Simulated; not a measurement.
Worked calculations on one periodic cell of amorphous Si64: Si64, 64 atoms, volume 1346.2 Å³, made by a melt-quench on the CHGNet potential and relaxed with DFT. The numbers are results of PBE, scalar-relativistic without spin-orbit coupling (plane waves to 420 eV, PAW), not measurements. Sampling: a 2×2×2 Γ-centred mesh; Fermi-Dirac width 0.05 eV; no spin polarisation. The cell is small and was quenched far faster than a real film, so it is one sample of the glass.

Question: What are its mass density and number density?

Answer: Mass: 64 × 28.085 = 1797.4 u. With 1 u/Å³ = 1.66054 g/cm³ the density is 1797.4 × 1.66054 / 1346.2 = 2.22 g/cm³; the number density is 64 / 1346.2 = 0.0475 atoms/Å³.

Total energies at the same level (extrapolated to zero smearing): the glass cell -40673.303 eV at 0.1 GPa; silicon, relaxed, -1271.6196 eV for 2 atoms.

Question: How much energy would crystallisation to that phase release at 0 K?

Answer: Per atom: -40673.303/64 − (-1271.6196/2) = -635.5204 − (-635.8098) = +0.289 eV. A formula unit has 1 atom, so this is 0.289 eV, or 28 kJ/mol (1 eV = 96.485 kJ/mol). Slower cooling tends to lower it.

Neighbours within Si-Si 2.70 Å count as bonded. Counted neighbours: Si: 2 with 3, 56 with 4, 6 with 5.

Question: Set the mean coordination against the 8 − N rule, and count mechanical constraints (r/2 for stretching, 2r − 3 for bending at each atom with r ≥ 2) against the 3 degrees of freedom.

Answer: The rule gives (64 × 4)/64 = 4.00; the cell has 260/64 = 4.06. Summing the constraints over the counted atoms gives 458.0/64 = 7.16 per atom, so by this count the network is rigid and over-constrained. The count takes every angle as intact, which overstates rigidity where angles are soft (at bridging oxygen, at over-coordinated atoms).

The cell was scaled and its atoms relaxed again at each volume (one k-point at (1/4, 1/4, 1/4)): 1225.0 Å³, 5.56 GPa; 1346.2 Å³, 0.00 GPa; 1426.9 Å³, -2.63 GPa.

Question: Estimate the bulk modulus over this range from B = −dP/d ln V.

Answer: Between the ends: −(-2.63 − 5.56) / ln(1426.9/1225.0) = 54 GPa, a mean over the range at 0 K with the atoms relaxed.
